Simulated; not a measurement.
```xyz
16
Lattice="0.0001 6.6407 6.6408 6.6407 0.0001 6.6408 6.6408 6.6408 0.0000" Properties=species:S:1:pos:R:3 pbc="T T T"
Hg    -0.0003     0.0003     0.0002
Cd     3.3205     3.3203     0.0007
Cd     3.3203     0.0001     3.3195
Cd     6.6408     3.3205     3.3195
Hg     0.0001     3.3203     3.3197
Hg     3.3205     6.6408     3.3197
Cd     3.3203     3.3205     6.6415
Hg     6.6411     6.6406     6.6410
Te     1.6735     1.6596     1.6604
Te     4.9813     4.9673     1.6604
Te     4.9747     1.6661     4.9739
Te     8.3068     4.9749     4.9739
Te     1.6666     4.9743     4.9874
Te     4.9744     8.3073     4.9874
Te     4.9673     4.9813     8.3011
Te     8.3004     8.3143     8.3011
```

The mixing enthalpy is taken against the end members in the zinc blende type, relaxed in the same cell and mesh.

Computed with PBE (plane waves to 420 eV, PAW). No spin–orbit coupling; with elements this heavy it can move edges by tenths of an eV. Its k-point mesh 4×4×4, Fermi–Dirac width 0.01 eV.

Task: Work out the composition, order, volume and bond lengths of this alloy from the relaxed cell above, and give its mixing enthalpy and gap.

Result: A 16-atom cell of (Cd,Hg)Te started in the zinc blende structure, site fractions Cd 0.500, Hg 0.500, short-range order -0.17 in the first shell of the mixed sites (0 is random, a negative value favours unlike neighbours), space group Ima2 at the end, a random draw of the mixed sites, which repeats with this small cell.
- volume per atom = 36.61 Å³
- Hg–Te bonds = 2.882 Å on average, from 2.879 to 2.886 (16)
- Cd–Te bonds = 2.869 Å on average, from 2.865 to 2.873 (16)
- mixing enthalpy per site of the mixed sublattice = 7 meV
- departure of the mean lattice parameter from Vegard's line = under 0.15 %, inside the noise of the relaxations
- PBE gap over the mesh and listed points off it = closed or nearly so
